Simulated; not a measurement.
**YN (model structure, started from the GeS type, Fm-3m, No. 225, 8 atoms in the cell)**

These are PBE (plane waves, PAW) values and carry that method's errors.

Numerical settings: plane-wave cutoff 520 eV, 4×10×10 k mesh (along the axes of the cell as run), Fermi–Dirac smearing 0.01 eV, scalar-relativistic PAW data made under PBE.

Cell (relaxed at this level):

```
YN
1.0
    9.81177     0.00000     0.00000
    0.00000     3.46900     0.00000
    0.00000     0.00000     3.46927
Y N
4 4
Direct
  0.12500   0.25000   0.25000
  0.37500   0.75000   0.75000
  0.87500   0.75000   0.75000
  0.62500   0.25000   0.25000
  0.87500   0.25000   0.25002
  0.62500   0.75000   0.75002
  0.12500   0.75000   0.74998
  0.37500   0.25000   0.24998
```

```
Property                            Value
------------  ---------------------------
band gap      0.21 eV (on the SCF k mesh)
bulk modulus                      160 GPa
```

Note: the bulk modulus is −V dP/dV from two relaxed cells at ±2 % in volume.

Spin–orbit coupling is not included.

Static lattice: no zero-point or thermal effects.

A model structure was made by putting elements into a prototype or built by hand; here it ended with the formula and space group of a phase in our tables.
